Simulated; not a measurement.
A bare Pd wire cut along fcc [100] and collapsed on relaxation to a body-centred tetragonal packing, 13 atoms a period, relaxed period 2.747 Å, atoms relaxed at each strain.

```json
[
 {"strain": "-0.015", "energy (meV a period)": "+22.2", "axial force (nN)": "-1.79"},
 {"strain": "+0.015", "energy (meV a period)": "+16.9", "axial force (nN)": "+1.27"}
]
```

Method: PBE (plane waves to 420 eV, PAW). Mesh 1×1×16. No spin polarisation, so a magnetic state wasn't tested. It repeats along c; a and b span vacuum. An idealised model, cut from the bulk lattice but no longer fcc: its period has shrunk from the fcc cube edge to about the bulk neighbour distance, so the stiffness isn't that of an fcc [100] wire. Symmetry and one short period hold its shape; lower forms weren't sought. Buckling under compression is shut out by symmetry and the short period. Energies are free energies at a Fermi–Dirac width of 0.05 eV, from the unstrained cell.

Largest distance between nuclei across the axis 9.0 Å.

Q: Work out the axial stiffness dF/dε in two ways, and what it means for a modulus.

A: From the forces: (+1.27 − (-1.79))/0.030 = 102 nN. From the energies: (E₊ + E₋)/(ε² c) = 0.0391 eV/(0.015² × 2.747 Å) = 63.3 eV/Å = 101 nN. The two agree to within 1 %. A modulus needs an area, which is a convention at this size: a disc as wide as the nuclei (9.0 Å) gives 160 GPa, one 2.5 Å wider 98 GPa.
